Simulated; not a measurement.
Start of a relaxation of tetragonal indium (1 0 1) on zinc-blende InAs (1 1 0) (film strained to the substrate, started from cuts of the bulks and a machine-learned relaxation; slabs As18In18 and In32, which can lie off the formulas), prepared with a machine-learned potential:

```
CELL_PARAMETERS angstrom
     13.12182     0.00000    -0.00198
      0.00000     6.18568    -0.00873
      0.72528    -2.09657    24.72635
ATOMIC_POSITIONS crystal
  As 0.41875 0.77506 0.05183
  As 0.74859 0.76751 0.05432
  As 0.07222 0.77130 0.05348
  As 0.24094 0.29079 0.14139
  As 0.57506 0.28409 0.14629
  As 0.90782 0.28232 0.14968
  As 0.07207 0.81859 0.23351
  As 0.40198 0.81629 0.23057
  As 0.73688 0.81432 0.23372
  As 0.90060 0.34987 0.32501
  As 0.23032 0.34950 0.32186
  As 0.56574 0.34736 0.32202
  As 0.72736 0.88153 0.40997
  As 0.06127 0.88754 0.41462
  As 0.39400 0.87830 0.40661
  As 0.55377 0.42523 0.49976
  As 0.88460 0.43039 0.50274
  As 0.23123 0.42446 0.50017
  In 0.07591 0.03288 0.14416
  In 0.40724 0.03594 0.14232
  In 0.74117 0.03020 0.14531
  In 0.24545 0.55156 0.06271
  In 0.58189 0.52530 0.06445
  In 0.91031 0.51652 0.06685
  In 0.73396 0.10118 0.32102
  In 0.06562 0.09341 0.32347
  In 0.39753 0.10198 0.31804
  In 0.90551 0.57189 0.23706
  In 0.23670 0.56186 0.23220
  In 0.56858 0.56932 0.23433
  In 0.39346 0.15682 0.49235
  In 0.72019 0.16991 0.49423
  In 0.05707 0.19615 0.49500
  In 0.56079 0.63077 0.40929
  In 0.89476 0.63322 0.41263
  In 0.22692 0.62968 0.41004
  In 0.15808 0.01230 0.61523
  In 0.27551 0.56516 0.60708
  In 0.40953 0.99279 0.61218
  In 0.53538 0.55931 0.60664
  In 0.66375 0.00630 0.61271
  In 0.79101 0.56534 0.60867
  In 0.91535 0.02629 0.61874
  In 0.02376 0.59668 0.62040
  In 0.15659 0.74754 0.72783
  In 0.28220 0.25518 0.70904
  In 0.40563 0.75227 0.72543
  In 0.53392 0.25382 0.71006
  In 0.65581 0.74555 0.72468
  In 0.77502 0.25352 0.71295
  In 0.90028 0.74706 0.72959
  In 0.02764 0.25501 0.71498
  In 0.14349 0.47773 0.83158
  In 0.27389 0.01721 0.82944
  In 0.40546 0.47291 0.82856
  In 0.52950 0.01745 0.83680
  In 0.64763 0.48642 0.83653
  In 0.77125 0.01565 0.84166
  In 0.89764 0.48094 0.83672
  In 0.01857 0.01489 0.84028
  In 0.15415 0.21280 0.94400
  In 0.27398 0.70571 0.92021
  In 0.38409 0.21828 0.94111
  In 0.50599 0.72291 0.94205
  In 0.63683 0.20473 0.94469
  In 0.76680 0.70315 0.94327
  In 0.89337 0.21194 0.94483
  In 0.02698 0.71214 0.94274
```

Level of theory: PBE (plane waves to 420 eV, PAW). Scalar-relativistic, without spin–orbit coupling; the runs are not spin-polarised. Its k-point mesh 2×4×1, Fermi–Dirac width 0.05 eV.

Held fixed: cell quantities a, b, gamma; free forces relaxed under 0.04 eV/Å.

What does it relax into, and how much energy is released?

The energy falls by 1.642 eV, and the end has space group P1.

```
CELL_PARAMETERS angstrom
     13.11879     0.00143     0.28180
      0.00048     6.18546    -0.05371
      1.25958    -2.27663    24.44837
ATOMIC_POSITIONS crystal
  As 0.43443 0.71200 0.05069
  As 0.76617 0.70863 0.05468
  As 0.10023 0.71262 0.04631
  As 0.25410 0.23871 0.14150
  As 0.58671 0.23605 0.14586
  As 0.92245 0.23614 0.14444
  As 0.07602 0.77613 0.23144
  As 0.40749 0.77552 0.23204
  As 0.74220 0.77457 0.23268
  As 0.89717 0.31218 0.32279
  As 0.22848 0.31290 0.32219
  As 0.56204 0.31081 0.32250
  As 0.71869 0.84397 0.40990
  As 0.05090 0.84239 0.41138
  As 0.38231 0.84316 0.41032
  As 0.53849 0.39055 0.50033
  As 0.87284 0.39375 0.50560
  As 0.20156 0.39571 0.50790
  In 0.08888 0.98398 0.14037
  In 0.42040 0.98915 0.14228
  In 0.75463 0.99329 0.14409
  In 0.26787 0.44490 0.04980
  In 0.59852 0.46029 0.05945
  In 0.93278 0.45228 0.05574
  In 0.73010 0.06455 0.32147
  In 0.06316 0.06058 0.32173
  In 0.39466 0.06286 0.32141
  In 0.90952 0.52780 0.23358
  In 0.24138 0.52475 0.23217
  In 0.57423 0.52917 0.23394
  In 0.37111 0.13272 0.49882
  In 0.70603 0.13743 0.49708
  In 0.03688 0.11408 0.50416
  In 0.55066 0.60273 0.41110
  In 0.88407 0.59516 0.41333
  In 0.21628 0.59146 0.41369
  In 0.16699 0.05673 0.61261
  In 0.29291 0.57373 0.60839
  In 0.41782 0.03932 0.61181
  In 0.54119 0.56868 0.60741
  In 0.66444 0.02276 0.60989
  In 0.79477 0.56894 0.61108
  In 0.91191 0.05025 0.61396
  In 0.04363 0.58047 0.60492
  In 0.15419 0.77854 0.72258
  In 0.28441 0.29923 0.71806
  In 0.40326 0.80404 0.72302
  In 0.53521 0.30717 0.71487
  In 0.65486 0.80336 0.72464
  In 0.77621 0.30320 0.72016
  In 0.90614 0.79576 0.72501
  In 0.02634 0.30013 0.71851
  In 0.14562 0.57535 0.83827
  In 0.26773 0.07350 0.82843
  In 0.39777 0.55702 0.83502
  In 0.51843 0.05294 0.82990
  In 0.64609 0.53995 0.84002
  In 0.76666 0.04526 0.83326
  In 0.89465 0.55486 0.83994
  In 0.01724 0.07427 0.82909
  In 0.13447 0.28211 0.94241
  In 0.25957 0.81231 0.94469
  In 0.38641 0.27691 0.94019
  In 0.50554 0.80050 0.94522
  In 0.63460 0.25490 0.94521
  In 0.75849 0.79901 0.94823
  In 0.88418 0.26453 0.94317
  In 0.01017 0.81331 0.94696
```
